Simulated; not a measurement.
A set of cells, compared by their Bader charge of O.

Cell A: a slab of BAs (zinc blende, F-43m) cut along (110), 65 atoms, rectangular cell of 13.60 × 9.62 Å (130.8 Å²), symmetry Pm within 0.02 Å, 6.6 Å thick under 16 Å of vacuum, in-plane vectors held at the crystal's; planes from bottom to top: As8 | B8 | B8As8 × 2 | B7 | BAs8 | O, its two faces unlike (dipole correction applied); added, foreign or displaced atoms, above the top plane and within the planes: two times B bound to 3 As at 2.01–2.05 Å; O bound to 1 B at 1.26 Å; spin state with PBE: net moment 0.0 μB a cell from opposed local spins (absolute magnetization 1.19 μB a cell), k-point mesh 2×3×1.
```xyz
65
Lattice="13.6029 0.0000 0.0000 0.0000 9.6187 0.0000 0.0000 0.0000 22.4783" Properties=species:S:1:pos:R:3 pbc="T T T"
B      5.9593     1.4106     8.3697
B      4.2512     3.5351     9.6509
B      0.8502     3.5397     9.6467
B      2.5519     1.4214     8.3709
As     2.5529    -0.0796     9.7008
As     4.2554     2.4076     7.8160
As     0.8502     2.4180     7.8111
As     5.9541     9.5314     9.7022
B      2.5558     1.1458    11.4294
B      0.8502     3.8215    12.6994
B      4.2818     3.8423    12.7050
B      5.9623     1.1339    11.4356
As     5.9497     0.0046    13.2589
As     0.8502     2.3208    11.3775
As     4.2602     2.3264    11.3835
As     2.5513     9.6309    13.2574
B      5.9548     6.2187     8.3920
B      4.2528     8.3577     9.6552
B      0.8502     8.3660     9.6595
B      2.5512     6.2300     8.3779
As     2.5503     4.7132     9.6898
As     4.2559     7.2178     7.8282
As     0.8502     7.2322     7.8270
As     5.9529     4.7016     9.7054
B      2.5470     5.9380    11.4120
B      0.8502     8.6351    12.7001
B      4.2501     8.6281    12.6962
B      5.9409     5.9125    11.4327
As     5.8648     4.9421    13.3006
As     0.8502     7.1314    11.3735
As     4.2437     7.1259    11.3744
As     2.5424     4.8633    13.2706
B     12.7513     1.4214     8.3709
B     11.0521     3.5351     9.6509
B      7.6516     3.5223     9.7027
B      9.3440     1.4106     8.3697
As     9.3491    -0.0873     9.7022
As    11.0478     2.4076     7.8160
As     7.6516     2.4198     7.8271
As    12.7504     9.5391     9.7008
B      9.3409     1.1339    11.4356
B      7.6516     3.3139    13.2636
B     11.0215     3.8423    12.7050
B     12.7475     1.1458    11.4294
As    12.7520     0.0122    13.2574
As     7.6516     2.3364    11.4053
As    11.0430     2.3264    11.3835
As     9.3535     9.6234    13.2589
B     12.7520     6.2300     8.3779
B     11.0505     8.3577     9.6552
B      7.6516     8.3447     9.6733
B      9.3485     6.2187     8.3920
As     9.3503     4.7016     9.7054
As    11.0474     7.2178     7.8282
As     7.6516     7.2188     7.8347
As    12.7529     4.7132     9.6898
B      9.3624     5.9125    11.4327
B      7.6516     8.6220    12.7033
B     11.0532     8.6281    12.6962
B     12.7562     5.9380    11.4120
As    12.7609     4.8633    13.2706
As     7.6516     7.1059    11.3907
As    11.0595     7.1259    11.3744
As     9.4385     4.9421    13.3006
O      7.6516     2.7382    14.3869
```

Cell B: a slab of BAs (zinc blende, F-43m) cut along (110), 65 atoms, rectangular cell of 13.60 × 9.62 Å (130.8 Å²), symmetry P1 within 0.02 Å, 6.0 Å thick under 16 Å of vacuum, in-plane vectors held at the crystal's; planes from bottom to top: As8 | B8 | B8As8 × 2 | B8As8O; added, foreign or displaced atoms, above the top plane and within the planes: three times B bound to 3 As at 2.01–2.05 Å; two times B bound to 3 As at 2.00–2.05 Å; AsO bound through O to 1 B at 1.33 Å; spin state with PBE: run without spin, k-point mesh 2×3×1.
```xyz
65
Lattice="13.6029 0.0000 0.0000 0.0000 9.6187 0.0000 0.0000 0.0000 22.1765" Properties=species:S:1:pos:R:3 pbc="T T T"
B      5.9615     1.4101     8.4068
B      4.2534     3.5326     9.6946
B      0.8563     3.5275     9.6456
B      2.5568     1.4166     8.3859
As     2.5572    -0.0895     9.7110
As     4.2627     2.4147     7.8572
As     0.8571     2.4040     7.8070
As     5.9568     9.5350     9.7484
B      2.5581     1.1358    11.4428
B      0.7971     3.8164    12.6655
B      4.1020     3.8647    12.7359
B      5.9720     1.1565    11.4819
As     5.9568    -0.0156    13.2821
As     0.8502     2.2983    11.3694
As     4.2526     2.3288    11.4389
As     2.5426     9.6160    13.2712
B      5.9605     6.2083     8.4422
B      4.2617     8.3582     9.6805
B      0.8534     8.3594     9.6419
B      2.5590     6.2203     8.3847
As     2.5522     4.7056     9.6955
As     4.2712     7.2104     7.8598
As     0.8627     7.2157     7.8179
As     5.9596     4.6881     9.7623
B      2.5238     5.9585    11.3941
B      0.8453     8.6239    12.6999
B      4.2462     8.6193    12.7236
B      5.9307     5.8973    11.4976
As     5.5789     5.0389    13.4437
As     0.8377     7.1337    11.3562
As     4.2382     7.1143    11.3990
As     2.4226     4.8636    13.2448
B     12.7529     1.4094     8.3572
B     11.0612     3.5227     9.6427
B      7.6638     3.5117     9.6822
B      9.3458     1.3939     8.3718
As     9.3563    -0.1167     9.6966
As    11.0464     2.3922     7.8067
As     7.6505     2.4043     7.8251
As    12.7522     9.5192     9.6778
B      9.3801     1.1193    11.4050
B      7.8776     3.5850    12.9949
B     11.0969     3.8210    12.6904
B     12.7589     1.1219    11.4053
As    12.7506     0.0036    13.2498
As     7.6962     2.3022    11.3767
As    11.0699     2.3069    11.3688
As     9.3605     9.6211    13.2479
B     12.7617     6.2134     8.3623
B     11.0561     8.3349     9.6400
B      7.6449     8.3348     9.7178
B      9.3570     6.2088     8.3958
As     9.3598     4.6910     9.7044
As    11.0527     7.1972     7.8123
As     7.6469     7.2124     7.8743
As    12.7581     4.7019     9.6783
B      9.3734     5.9066    11.4339
B      7.6576     8.6108    12.7230
B     11.0545     8.6182    12.6951
B     12.7532     5.9438    11.3969
As    12.7585     4.8291    13.2495
As     7.6545     7.0732    11.4398
As    11.0508     7.1126    11.3671
As     9.4818     4.8501    13.2982
O      6.8561     3.6829    13.8357
```

Plane-wave PAW calculations with the program, its PAW set soft_1, cutoff 420 eV. The structures are at rest with PBE, within the held lattices. Neutral cells; Fermi-Dirac smearing of at most 0.05 eV in the solids, energies taken to zero width. The cells are relaxed, A from a start prepared with the learned potential CHGNet, on a coarser mesh till forces fall under 0.03 eV/Å, which some starts already meet. Cells are local rest points, mostly with their start's symmetry. Spin states are those reached from the starting moments, not proven ground states. Values are for these cell sizes. A dispersion term ran beside these levels; it doesn't touch the electrons. Electrons of density maxima off the nuclei are shared among the atoms. Mean over the atoms, with the range where they differ; positive means electrons lost.

Question: What does PBE give for the Bader charge of O of each cell (e)?

Answer: 
| cell | PBE |
|---|---|
| A | -1.31 |
| B | -1.40 |

With PBE the value of A exceeds that of B by 0.09 e.
